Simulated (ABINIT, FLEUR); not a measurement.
An ABINIT input for a self-consistent single point of InI (P1, 4 atoms in the cell) (DFT, PBEsol, plane waves, norm-conserving pseudopotentials (PseudoDojo nc-sr-04 PBEsol standard)):

```
# InI, PseudoDojo nc-sr-04 PBEsol standard
pp_dirpath "./"
pseudos "In.upf, I.upf"
acell 3*1.0
rprim
         4.5922612500  -12.1559089611    0.0000000000
         4.5922612500   12.1559089611    0.0000000000
         0.0000000000    0.0000000000    9.1342557850
natom 4
ntypat 2
znucl 49 53
typat 1 1 2 2
xred
         0.3969740000    0.6074620000    0.2465350000
         0.5969000000    0.3872680000    0.7491890000
         0.1394570000    0.8414110000    0.2471540000
         0.8666690000    0.1638590000    0.7571220000
ecut 70 Ry
ixc -116133
occopt 3
tsmear 0.00183747
nband 27
kptopt 1
ngkpt 4 4 4
nshiftk 1
shiftk 0 0 0
nstep 100
tolvrs 1.0e-11
prtwf 0
prtden 0
enunit 2
```

Write the same calculation as an input for FLEUR.

This is the input that was run; spellings and numerical settings could be chosen otherwise.

Input of the input generator:

```
InI
&input film=f /
4.5922612500 -12.1559089611 0.0000000000
4.5922612500 12.1559089611 0.0000000000
0.0000000000 0.0000000000 9.1342557850
1.0
1.0 1.0 1.0

4
49 0.3969740000 0.6074620000 0.2465350000
49 0.5969000000 0.3872680000 0.7491890000
53 0.1394570000 0.8414110000 0.2471540000
53 0.8666690000 0.1638590000 0.7571220000

&comp jspins=1 /
&exco xctyp='PBEs' /
&kpt div1=4 div2=4 div3=4 gamma=t /
&end /
```

```xml
<?xml version="1.0" encoding="UTF-8" standalone="no"?>
<fleurInput fleurInputVersion="0.39">
   <comment>
      InI                                                                                                 
   </comment>
   <calculationSetup>
      <cutoffs Kmax="3.8" Gmax="13.3" GmaxXC="13.3" numbands="0"/>
      <scfLoop itmax="60" minDistance="0.00001" maxIterBroyd="99" imix="Anderson" alpha="0.05" precondParam="0.0" spinf="2.0"/>
      <coreElectrons ctail="T" frcor="F" kcrel="0" coretail_lmax="0"/>
      <xcFunctional name="PBEs" relativisticCorrections="F"/>
      <magnetism jspins="1"/>
      <soc l_soc="F" theta="0.0" phi="0.0" spav="F"/>
      <expertModes spex="0" secvar="F"/>
      <geometryOptimization l_f="T" forcealpha="1.0" forcemix="BFGS" epsdisp="0.00001" epsforce="0.00001"/>
      <ldaU l_linMix="F" mixParam="0.05" spinf="1.0"/>
   </calculationSetup>
   <cell>
      <bzIntegration valenceElectrons="60.0" mode="hist" fermiSmearingEnergy="0.00183747">
         <kPointListSelection listName="default-1"/>
         <!-- k-points included here -->
         <xi:include xmlns:xi="http://www.w3.org/2001/XInclude" href="kpts.xml"> </xi:include>
      </bzIntegration>
      <!-- symmetry operations included here -->
      <xi:include xmlns:xi="http://www.w3.org/2001/XInclude" href="sym.xml"> </xi:include>
      <bulkLattice scale="1.0">
         <bravaisMatrix>
            <row-1>    4.5922612500000000   -12.1559089610999997     0.0000000000000000</row-1>
            <row-2>    4.5922612500000000    12.1559089610999997     0.0000000000000000</row-2>
            <row-3>    0.0000000000000000     0.0000000000000000     9.1342557850000006</row-3>
         </bravaisMatrix>
      </bulkLattice>
   </cell>
   <atomSpecies>
      <species name="Indium (In)" element="In" atomicNumber="49">
         <mtSphere radius="2.68" gridPoints="925" logIncrement="0.014"/>
         <atomicCutoffs lmax="10" lnonsphr="8"/>
         <electronConfig flipSpins="F">
            <coreConfig>(1s1/2) (2s1/2) (2p1/2) (2p3/2) (3s1/2) (3p1/2) (3p3/2) (4s1/2) (3d3/2) (3d5/2) (4p1/2) (4p3/2)</coreConfig>
            <valenceConfig>(5s1/2) (4d3/2) (4d5/2) (5p1/2) (5p3/2)</valenceConfig>
            <stateOccupation state="(5p1/2)" spinUp="0.1666666666667" spinDown="0.1666666666667"/>
            <stateOccupation state="(5p3/2)" spinUp="0.3333333333333" spinDown="0.3333333333333"/>
         </electronConfig>
         <energyParameters s="5" p="5" d="5" f="4"/>
         <lo type="SCLO" l="2" n="4" eDeriv="0"/>
      </species>
      <species name="Iodine (I)" element="I" atomicNumber="53">
         <mtSphere radius="2.68" gridPoints="925" logIncrement="0.014"/>
         <atomicCutoffs lmax="10" lnonsphr="8"/>
         <electronConfig flipSpins="F">
            <coreConfig>(1s1/2) (2s1/2) (2p1/2) (2p3/2) (3s1/2) (3p1/2) (3p3/2) (4s1/2) (3d3/2) (3d5/2) (4p1/2) (4p3/2)</coreConfig>
            <valenceConfig>(5s1/2) (4d3/2) (4d5/2) (5p1/2) (5p3/2)</valenceConfig>
            <stateOccupation state="(5p1/2)" spinUp="0.8333333333333" spinDown="0.8333333333333"/>
            <stateOccupation state="(5p3/2)" spinUp="1.6666666666667" spinDown="1.6666666666667"/>
         </electronConfig>
         <energyParameters s="5" p="5" d="5" f="4"/>
         <lo type="SCLO" l="2" n="4" eDeriv="0"/>
      </species>
   </atomSpecies>
   <atomGroups>
      <atomGroup species="Indium (In)">
         <relPos label="                   1">.3969740000 -.3925380000 .2465350000</relPos>
         <force calculate="T" relaxXYZ="TTT"/>
      </atomGroup>
      <atomGroup species="Indium (In)">
         <relPos label="                   2">-.4031000000 .3872680000 -.2508110000</relPos>
         <force calculate="T" relaxXYZ="TTT"/>
      </atomGroup>
      <atomGroup species="Iodine (I)">
         <relPos label="                   3">.1394570000 -.1585890000 .2471540000</relPos>
         <force calculate="T" relaxXYZ="TTT"/>
      </atomGroup>
      <atomGroup species="Iodine (I)">
         <relPos label="                   4">-.1333310000 .1638590000 -.2428780000</relPos>
         <force calculate="T" relaxXYZ="TTT"/>
      </atomGroup>
   </atomGroups>
   <output dos="F" band="F" slice="F">
      <checks vchk="F" cdinf="F"/>
      <bandDOS minEnergy="-.5*Htr" maxEnergy="0.5*Htr" sigma="0.015" storeEVData="T"/>
      <vacuumDOS vacdos="F" integ="F" star="F" nstars="0" locx1="0.0" locy1="0.0" locx2="0.0" locy2="0.0" nstm="0" tworkf="0.0"/>
      <unfoldingBand unfoldBand="F" supercellX="1" supercellY="1" supercellZ="1"/>
      <plotting iplot="0" polar="F">
         <plot TwoD="T" vec1="  1.0  0.0  0.0" vec2="  0.0  1.0  0.0" vec3="  0.0  0.0  1.0" zero="  0.0  0.0  0.0" file="plot"/>
      </plotting>
      <chargeDensitySlicing numkpt="0" minEigenval="0.0" maxEigenval="0.0" nnne="0" pallst="F"/>
      <specialOutput eonly="F"/>
      <magneticCircularDichroism mcd="F" energyLo="-10.0" energyUp="0.0"/>
   </output>
  <!-- We include the file relax.xml here to enable relaxations (see documentation) -->
  <xi:include xmlns:xi="http://www.w3.org/2001/XInclude" href="relax.xml"> <xi:fallback/> </xi:include>
</fleurInput>
```

Basis, cutoffs, solver keys and any potentials are the target program's own. This input uses DFT, PBEsol, all-electron FLAPW (FLEUR), scalar-relativistic valence.

The starting cell comes from a database of computed structures (which also holds hypothetical and non-ambient phases and stackings), without a prior relaxation at this level. For this run, on top of that: atoms moved at random.
